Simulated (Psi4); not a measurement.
Psi4 1.11, BP86/def2-tzvp: Zr(S)(OH)(Me) ([CH3][Zr]([OH])=[S]), 8 atoms. The geometry is a generated start, not checked to be a minimum at this level.

```
Property                                             Result
--------------------------  -------------------------------
task                                                 energy
method                                                 bp86
basis                                             def2-tzvp
memory                                                 3 GB
maxiter                                                 100
keys of the molecule block                      symmetry c1
scf_type                                       df (default)
guess                        auto, which took SAD (default)
scf_initial_accelerator                     adiis (default)
e_convergence                               1e-06 (default)
d_convergence                               1e-06 (default)
dft_radial_points                              75 (default)
dft_spherical_points                          302 (default)
effective core potentials   those of the basis set, past Kr
basis functions                                         163
grid points                                          174132
```

```xyz
8

Zr     0.2570    -1.0657    -0.2653
S      2.4785    -0.4191    -0.1171
O     -0.0884    -1.5306     1.5305
H      0.6370    -1.5912     2.1739
C     -0.7091     0.8786    -0.7822
H     -1.5312     1.1007    -0.0784
H     -1.1083     0.9667    -1.8080
H      0.0645     1.6605    -0.6534
```

Charge 0 and multiplicity 1 are set for this test and not shown to be the ground state.

One run each on 2 threads. Values of diis_max_vecs tried: 3, 6, 10 (default), 20.

### Question
Which value of diis_max_vecs needs the fewest SCF iterations, and what happens away from it?

### Answer
Fewest SCF iterations, within one of each other: 10 (default) with 13, 20 with 13. The count rises to 72 at 3. All converge to one solution.

```json
[
 {"diis_max_vecs": "3", "SCF iterations": "72", "end": "same solution"},
 {"diis_max_vecs": "6", "SCF iterations": "15", "end": "same solution"},
 {"diis_max_vecs": "10 (default)", "SCF iterations": "13", "end": "same solution"},
 {"diis_max_vecs": "20", "SCF iterations": "13", "end": "same solution"}
]
```
